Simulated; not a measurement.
# LaB6, response to strain

The parent structure is LaB6 (space group Pm-3m, No. 221; a = 4.155 Å). Axes: x, y, z lie along the cube axes.

Strains are applied to the cell and any free atomic positions relax; under biaxial strain the out-of-plane vector relaxes too; under stress the whole cell relaxes.

The values are results of PBE, PAW, 420 eV (scalar-relativistic without spin-orbit coupling), not measurements.

Notes on the quantities. pressure: mean of the normal stresses, compression positive.

```json
[
 {"change": "base", "shortest interatomic distance": "1.660 Å", "pressure": "0.0 GPa", "space group": "Pm-3m (No. 221)"},
 {"change": "biaxial strain −0.96 %, plane normal [001], relaxed out of plane", "shortest interatomic distance": "1.642 Å", "pressure": "3.3 GPa", "space group": "P4/mmm (No. 123)"},
 {"change": "biaxial strain +2.81 %, plane normal [001], relaxed out of plane", "shortest interatomic distance": "1.659 Å", "pressure": "-8.1 GPa", "space group": "P4/mmm (No. 123)"},
 {"change": "biaxial strain −1.86 %, plane normal [111], relaxed out of plane", "shortest interatomic distance": "1.647 Å", "pressure": "4.1 GPa", "space group": "R-3m (No. 166)"},
 {"change": "isotropic strain −2.57 %", "shortest interatomic distance": "1.610 Å", "pressure": "[?]", "space group": "Pm-3m (No. 221)"},
 {"change": "uniaxial strain ε_yy = −5.23 %", "shortest interatomic distance": "1.571 Å", "pressure": "10.7 GPa", "space group": "P4/mmm (No. 123)"},
 {"change": "tensor shear ε_xy = −0.95 %", "shortest interatomic distance": "1.660 Å", "pressure": "0.0 GPa", "space group": "Cmmm (No. 65)"},
 {"change": "uniaxial stress, 3 GPa compression along x", "shortest interatomic distance": "1.649 Å", "pressure": "–", "space group": "P4/mmm (No. 123)"},
 {"change": "uniaxial stress, 8 GPa tension along z", "shortest interatomic distance": "1.660 Å", "pressure": "–", "space group": "P4/mmm (No. 123)"}
]
```

Problem. What belongs in the blanks?

Solution. 
- isotropic strain −2.57 %, pressure: 15.7 GPa

Without a gap, meshes like the base's 11×11×11 leave anisotropic stresses uncertain by several tenths of a GPa, and small strain energies with them. Stability under load was not tested beyond the relaxation. The final runs are not spin-polarised. An odd electron count without spin: LaB6.
